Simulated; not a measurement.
Band offsets of ZnSe less BeTe at a (001) junction, both in the zinc blende type on the lattice of Ge, from a 6/6 superlattice relaxed at PBE. Its two interfaces are unmixed and unlike, one with Zn–Te bonds and one with Be–Se bonds, and the offsets are a mean over both. Every level ran on that geometry; hybrids on coarser meshes.

Levels used, each named beside its values: PBE (plane waves to 420 eV, PAW); r2SCAN (plane waves to 500 eV, PAW); HSE06 (plane waves to 420 eV, PAW). Geometries and values that name no level are of the first. Scalar-relativistic, without spin–orbit coupling; with elements this heavy it can move edges by tenths of an eV. Its k-point mesh 6×6×1, Fermi–Dirac width 0.01 eV. HSE06 ran on meshes of its own (5×5×4, 4×4×1); its edges and gaps are taken over the mesh and over extra points off it, mostly where PBE has its edges.

| level | valence offset (eV) | conduction offset (eV) | alignment |
|---|---|---|---|
| PBE | -0.54 | -1.28 | type II |
| r2SCAN | -0.62 | -1.15 | type II |
| HSE06 edges, PBE line-up | ___ | ___ | ___ |
| HSE06 | ___ | ___ | – |

### Question
Some entries are withheld; supply them.

### Answer

- HSE06 edges, PBE line-up, valence offset (eV): -0.72
- HSE06 edges, PBE line-up, conduction offset (eV): -1.03
- HSE06 edges, PBE line-up, alignment: type II
- HSE06, valence offset (eV): -0.76
- HSE06, conduction offset (eV): -1.07

Against the last row, PBE's valence offset differs by +0.22 eV and its conduction offset by -0.21 eV (PBE less that row).
